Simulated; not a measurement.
Start of a relaxation of (In,Rh)2O3 alloy cell In5Rh7O18 (corundum start), prepared with a machine-learned potential:

```yaml
crystal:
  lattice:
    - [5.41869, 0.00000, 0.00000]
    - [-2.70934, 4.69272, 0.00000]
    - [0.00000, 0.00000, 13.97656]
  atoms:
    - { symbol: Rh, position: [0.00000, 0.00000, 0.84659] }
    - { symbol: In, position: [0.66667, 0.33333, 0.18649] }
    - { symbol: In, position: [0.33333, 0.66667, 0.53739] }
    - { symbol: In, position: [0.00000, 0.00000, 0.36278] }
    - { symbol: Rh, position: [0.66667, 0.33333, 0.69446] }
    - { symbol: Rh, position: [0.33333, 0.66667, 0.00109] }
    - { symbol: In, position: [0.00000, 0.00000, 0.12800] }
    - { symbol: Rh, position: [0.66667, 0.33333, 0.49377] }
    - { symbol: Rh, position: [0.33333, 0.66667, 0.81759] }
    - { symbol: Rh, position: [0.00000, 0.00000, 0.66023] }
    - { symbol: Rh, position: [0.66667, 0.33333, 0.97479] }
    - { symbol: In, position: [0.33333, 0.66667, 0.31142] }
    - { symbol: O, position: [0.02231, 0.65004, 0.42427] }
    - { symbol: O, position: [0.68570, 0.99793, 0.75502] }
    - { symbol: O, position: [0.37828, 0.35245, 0.06751] }
    - { symbol: O, position: [0.62773, 0.97769, 0.42427] }
    - { symbol: O, position: [0.31223, 0.31430, 0.75502] }
    - { symbol: O, position: [0.97417, 0.62172, 0.06751] }
    - { symbol: O, position: [0.94714, 0.31538, 0.59470] }
    - { symbol: O, position: [0.65138, 0.66758, 0.90898] }
    - { symbol: O, position: [0.29061, 0.99526, 0.24465] }
    - { symbol: O, position: [0.68462, 0.63176, 0.59470] }
    - { symbol: O, position: [0.33242, 0.98380, 0.90898] }
    - { symbol: O, position: [0.00474, 0.29536, 0.24465] }
    - { symbol: O, position: [0.36825, 0.05286, 0.59470] }
    - { symbol: O, position: [0.01620, 0.34862, 0.90898] }
    - { symbol: O, position: [0.70465, 0.70939, 0.24465] }
    - { symbol: O, position: [0.34996, 0.37227, 0.42427] }
    - { symbol: O, position: [0.00207, 0.68777, 0.75502] }
    - { symbol: O, position: [0.64755, 0.02583, 0.06751] }
```

Computed with PBE (plane waves to 420 eV, PAW). No spin–orbit coupling. Its k-point mesh 5×5×2, Fermi–Dirac width 0.01 eV.

Held fixed: nothing of the cell; free forces relaxed under 0.03 eV/Å.

What does it relax into, and how much energy is released?

The energy falls by 0.489 eV, and the end has space group P3, which the start had and the run cannot lower.

```yaml
crystal:
  lattice:
    - [5.36234, 0.00000, 0.00000]
    - [-2.68117, 4.64392, 0.00000]
    - [0.00000, 0.00000, 14.23567]
  atoms:
    - { symbol: Rh, position: [0.00000, 0.00000, 0.84982] }
    - { symbol: In, position: [0.66667, 0.33333, 0.18795] }
    - { symbol: In, position: [0.33333, 0.66667, 0.53039] }
    - { symbol: In, position: [0.00000, 0.00000, 0.36169] }
    - { symbol: Rh, position: [0.66667, 0.33333, 0.69028] }
    - { symbol: Rh, position: [0.33333, 0.66667, 0.00276] }
    - { symbol: In, position: [0.00000, 0.00000, 0.13072] }
    - { symbol: Rh, position: [0.66667, 0.33333, 0.49606] }
    - { symbol: Rh, position: [0.33333, 0.66667, 0.81346] }
    - { symbol: Rh, position: [0.00000, 0.00000, 0.65840] }
    - { symbol: Rh, position: [0.66667, 0.33333, 0.97671] }
    - { symbol: In, position: [0.33333, 0.66667, 0.31145] }
    - { symbol: O, position: [0.01715, 0.64406, 0.42354] }
    - { symbol: O, position: [0.69953, 0.99847, 0.75261] }
    - { symbol: O, position: [0.38130, 0.35188, 0.06965] }
    - { symbol: O, position: [0.62692, 0.98285, 0.42354] }
    - { symbol: O, position: [0.29894, 0.30047, 0.75261] }
    - { symbol: O, position: [0.97059, 0.61870, 0.06965] }
    - { symbol: O, position: [0.95079, 0.32158, 0.59403] }
    - { symbol: O, position: [0.63399, 0.66583, 0.91103] }
    - { symbol: O, position: [0.28919, 0.99477, 0.24592] }
    - { symbol: O, position: [0.67842, 0.62921, 0.59403] }
    - { symbol: O, position: [0.33417, 0.96816, 0.91103] }
    - { symbol: O, position: [0.00523, 0.29442, 0.24592] }
    - { symbol: O, position: [0.37079, 0.04921, 0.59403] }
    - { symbol: O, position: [0.03184, 0.36601, 0.91103] }
    - { symbol: O, position: [0.70558, 0.71081, 0.24592] }
    - { symbol: O, position: [0.35594, 0.37308, 0.42354] }
    - { symbol: O, position: [0.00153, 0.70106, 0.75261] }
    - { symbol: O, position: [0.64812, 0.02941, 0.06965] }
```
